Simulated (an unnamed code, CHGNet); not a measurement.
Hg (R-3m, No. 166, alpha-mercury, 1 atom in the primitive cell, 3 in the hexagonal cell that a and c describe): properties by level of theory

```csv
level (code),lattice constant a (Å),c axis length (Å)
CHGNet 0.3.0,4.931,4.395
PBE+SOC (unnamed code),4.224,5.437
PBEsol+SOC (unnamed code),3.547,6.397
PBE-D3(BJ) (unnamed code),3.626,6.629
PBE-D4 (unnamed code),3.643,6.612
rVV10 (unnamed code),4.154,5.819
```

Caveats: the relaxed cell is over 20 % larger in volume than the published one, and its c/a far smaller (CHGNet 0.3.0, PBE+SOC, rVV10); the relaxation could not lower the start's symmetry, so the cell can be a saddle point above a distorted one (CHGNet 0.3.0, PBE+SOC, PBEsol+SOC, PBE-D3(BJ), PBE-D4, rVV10). The unnamed code's density-functional and Hartree–Fock values are scalar-relativistic unless marked +SOC, with PAW data made under PBE.

Computed values are for the static lattice.

The unnamed code is a first-principles code.
